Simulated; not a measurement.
**Zn(O,Se): Zn₁₆O₁₅Se**

A 32-atom cell of Zn(O,Se) started in the wurtzite structure, site fractions O 0.938, Se 0.062, short-range order -0.07 among the nearest mixed sites of the first mixed sublattice (0 is random, a negative value favours unlike neighbours), space group P3m1 at the end, an ordered arrangement that its symmetry holds.

The mixing enthalpy is taken against the end members in the wurtzite type (which need not be the stable form of ZnSe), relaxed in the same cell and mesh.

All values below come from PBE (plane waves to 420 eV, PAW). Spin–orbit coupling is left out; PBE gaps are too small against experiment. Its k-point mesh 4×4×2, Fermi–Dirac width 0.01 eV.

| Quantity | Value |
|---|---|
| volume per atom | 12.87 Å³ |
| O–Zn bonds (within 1.22 times the sum of covalent radii) | 2.015 Å on average, from 1.989 to 2.045 (60) |
| Se–Zn bonds (within 1.22 times the sum of covalent radii) | 2.328 Å on average, from 2.315 to 2.366 (4) |
| mixing enthalpy per site of the mixed sublattice | 89 meV |
| departure of the mean lattice parameter from Vegard's line | under 0.15 %, inside the noise of the relaxations |
| PBE gap over the mesh and listed points off it | 0.20 eV |

```yaml
crystal:
  lattice:
    - [6.65103, 0.00000, 0.00000]
    - [-3.32551, 5.75996, 0.00000]
    - [0.00000, 0.00000, 10.75181]
  atoms:
    - { symbol: Zn, position: [0.16667, 0.33333, 0.99866] }
    - { symbol: Zn, position: [0.16667, 0.33333, 0.45897] }
    - { symbol: Zn, position: [0.15911, 0.82956, 0.00404] }
    - { symbol: Zn, position: [0.17062, 0.83531, 0.49967] }
    - { symbol: Zn, position: [0.67044, 0.34089, 0.00404] }
    - { symbol: Zn, position: [0.66469, 0.32938, 0.49967] }
    - { symbol: Zn, position: [0.67044, 0.82956, 0.00404] }
    - { symbol: Zn, position: [0.66469, 0.83531, 0.49967] }
    - { symbol: Zn, position: [0.33612, 0.16388, 0.24250] }
    - { symbol: Zn, position: [0.35147, 0.14853, 0.76369] }
    - { symbol: Zn, position: [0.33612, 0.67224, 0.24250] }
    - { symbol: Zn, position: [0.35147, 0.70295, 0.76369] }
    - { symbol: Zn, position: [0.82776, 0.16388, 0.24250] }
    - { symbol: Zn, position: [0.79705, 0.14853, 0.76369] }
    - { symbol: Zn, position: [0.83333, 0.66667, 0.25656] }
    - { symbol: Zn, position: [0.83333, 0.66667, 0.74654] }
    - { symbol: O, position: [0.16667, 0.33333, 0.18879] }
    - { symbol: Se, position: [0.16667, 0.33333, 0.67906] }
    - { symbol: O, position: [0.16047, 0.83024, 0.18936] }
    - { symbol: O, position: [0.16754, 0.83377, 0.68936] }
    - { symbol: O, position: [0.66976, 0.33953, 0.18936] }
    - { symbol: O, position: [0.66623, 0.33246, 0.68936] }
    - { symbol: O, position: [0.66976, 0.83024, 0.18936] }
    - { symbol: O, position: [0.66623, 0.83377, 0.68936] }
    - { symbol: O, position: [0.33840, 0.16160, 0.42859] }
    - { symbol: O, position: [0.33641, 0.16359, 0.94900] }
    - { symbol: O, position: [0.33840, 0.67681, 0.42859] }
    - { symbol: O, position: [0.33641, 0.67281, 0.94900] }
    - { symbol: O, position: [0.82319, 0.16160, 0.42859] }
    - { symbol: O, position: [0.82719, 0.16359, 0.94900] }
    - { symbol: O, position: [0.83333, 0.66667, 0.44403] }
    - { symbol: O, position: [0.83333, 0.66667, 0.93673] }
```
